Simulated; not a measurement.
zinc blende AlN, (001) cell, strained to AlN +2.0% (AlN held in this type, which need not be the stable form; held in plane at the lattice of AlN strained by +2 %): strain +2.00 and +2.00 % in plane, -2.22 % along the normal after relaxing.

```xyz
4
Lattice="3.1757 0.0000 0.0000 0.0000 3.1757 0.0000 0.0000 0.0000 4.3054" Properties=species:S:1:pos:R:3 pbc="T T T"
Al     0.0000     0.0000     0.0000
N      1.5879     0.0000     1.0764
Al     1.5879     1.5879     2.1527
N      0.0000     1.5879     3.2291
```

Methods: PBE (plane waves to 420 eV, PAW); r2SCAN (plane waves to 500 eV, PAW); PBE with spin-orbit coupling (plane waves to 420 eV, PAW); HSE06 (plane waves to 420 eV, PAW); HSE06 with spin-orbit coupling (plane waves to 420 eV, PAW). Geometries and values that name no level are of the first. Values not marked SOC have no spin–orbit coupling; PBE gaps are too small against experiment. Its k-point mesh 10×10×7, Fermi–Dirac width 0.01 eV. HSE06 ran on meshes of its own (6×6×5, 5×5×4); its edges and gaps are taken over the mesh and over extra points off it, mostly where PBE has its edges.

All levels ran on one geometry.

```csv
level,mesh,gap (eV),valence edge over the mean potential (eV),conduction edge (eV)
PBE,10×10×7,3.09,3.43,6.52
r2SCAN,10×10×7,3.69,3.17,6.86
HSE06,6×6×5,4.29,2.51,6.80
PBE+SOC,10×10×7,3.09,3.43,6.52
HSE06+SOC,5×5×4,4.29,2.51,6.80
```
